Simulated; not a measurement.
## A computed series for In2HgTe4: response to strain

Base system: In2HgTe4 (space group I-4, No. 82; a = 6.231 Å, c = 12.405 Å). Axes: x, y, z lie along a, b, c of the conventional cell.

Strains are applied to the cell and any free atomic positions relax; under biaxial strain the out-of-plane vector relaxes too.

All numbers come from an electronic-structure code, PBEsol, PAW, cutoff 420 eV, without spin-orbit coupling.

Notes on the quantities. energy relative to the base: free energy F.

```json
[
 {"change": "base", "energy relative to the base": "0 meV/atom", "band gap": "0.50 eV", "out-of-plane strain": "–"},
 {"change": "biaxial strain +0.75 %, plane normal [001], relaxed out of plane", "energy relative to the base": "…", "band gap": "0.51 eV", "out-of-plane strain": "-0.84 %"},
 {"change": "biaxial strain +1.50 %, plane normal [001], relaxed out of plane", "energy relative to the base": "…", "band gap": "0.52 eV", "out-of-plane strain": "-1.66 %"},
 {"change": "biaxial strain +2.25 %, plane normal [001], relaxed out of plane", "energy relative to the base": "…", "band gap": "0.52 eV", "out-of-plane strain": "-2.51 %"}
]
```

**Question.** What belongs in the blanks?

**Answer.** 
- biaxial strain +0.75 %, plane normal [001], relaxed out of plane, energy relative to the base: +0.4 meV/atom
- biaxial strain +1.50 %, plane normal [001], relaxed out of plane, energy relative to the base: +1.5 meV/atom
- biaxial strain +2.25 %, plane normal [001], relaxed out of plane, energy relative to the base: +3.4 meV/atom

With Hg and Te present, leaving out spin-orbit coupling can change the band edges. Whether these cells are dynamically stable was not tested.
